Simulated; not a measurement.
Take In₂HgTe₄ (space group I-4, No. 82; a = 6.231 Å, c = 12.405 Å) as the base. Axes: x, y, z lie along a, b, c of the conventional cell.

Structures relaxed with PBEsol (PAW; 420 eV plane waves; scalar-relativistic without spin-orbit coupling).

Base:

Simulated powder pattern, Cu Kα1, λ = 1.54056 Å (kinematic, ideal powder, no thermal factors, no anomalous dispersion; the 14 strongest lines at most, above 2 %, up to 2θ = 90°):

```
2θ (°)  I/Imax (%)    hkl
------  ----------  -----
20.14          6.5  (110)
24.77          100  (112)
25.84          7.3  (103)
32.12           10  (202)
32.91           13  (211)
35.36          7.4  (114)
40.93           24  (220)
41.03           47  (204)
48.43           27  (312)
48.60           13  (116)
59.27          6.8  (400)
65.37           11  (136)
74.61           12  (244)
74.81          6.1  (228)
```

Modification: compressive biaxial strain of 3.00 % in the plane normal to [001], as in epitaxy on a mismatched substrate; the out-of-plane cell vector and the atoms relax.

Predict the new powder pattern.


Simulated powder pattern, Cu Kα1, λ = 1.54056 Å (kinematic, ideal powder, no thermal factors, no anomalous dispersion; the 14 strongest lines at most, above 2 %, up to 2θ = 90°):

| 2θ (°) | d (Å) | I/Imax (%) | hkl |
|---|---|---|---|
| 25.04 | 3.554 | 100 | (112) |
| 25.54 | 3.485 | 8.4 | (103) |
| 32.75 | 2.733 | 9.9 | (202) |
| 33.87 | 2.645 | 14 | (211) |
| 35.01 | 2.561 | 8.1 | (114) |
| 39.43 | 2.283 | 6.4 | (123) |
| 41.06 | 2.197 | 48 | (204) |
| 42.25 | 2.137 | 21 | (220) |
| 45.54 | 1.990 | 6.4 | (301) |
| 47.62 | 1.908 | 15 | (116) |
| 49.74 | 1.831 | 24 | (312) |
| 65.53 | 1.423 | 11 | (136) |
| 73.97 | 1.280 | 6.2 | (228) |
| 76.44 | 1.245 | 10 | (244) |

The indices refer to the base's conventional cell; one index is shown for lines that coincide.

No phonon test of stability was made.
